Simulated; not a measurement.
Functionals compared on the (100) (indexed on the two-atom tetragonal cell) surface of TiAl in its 1x1 cell (cut with top plane Al, bottom plane Ti), outermost plane spacing 1.41 Å in the ideal cut, in the program (plane waves, PAW). The structure was relaxed with PBE; the other rows are single points on it, each with its references at the same level. Cutoff 420 eV (500 eV for r2SCAN). The surface energy is the mean of two unlike faces.

Slab: 8 atoms, Al4Ti4, 9.9 Å thick at the start (thin: gaps and levels are the slab's own); k 13x9x1, smearing 0.1 eV, dipole-corrected; all atoms relaxed; start symmetry kept, larger cells not searched; no spin, no spin-orbit, no U. These notes are the PBE run's.

```tsv
functional	surface energy (J/m²)	work function of the top face (eV)	rough cost of the single point
PBE	2.00	4.13	–
LDA	2.23	4.29	around 30 core-seconds (rough)
PBEsol	(withheld)	(withheld)	roughly 30 core-seconds
RPBE	1.88	4.05	around 30 core-seconds (rough)
r2SCAN	2.18	4.19	roughly 60 core-seconds
```

### Question
Some entries are withheld; supply them.

### Answer

- PBEsol, surface energy (J/m²): 2.18
- PBEsol, work function of the top face (eV): 4.18

The program is an electronic-structure code.
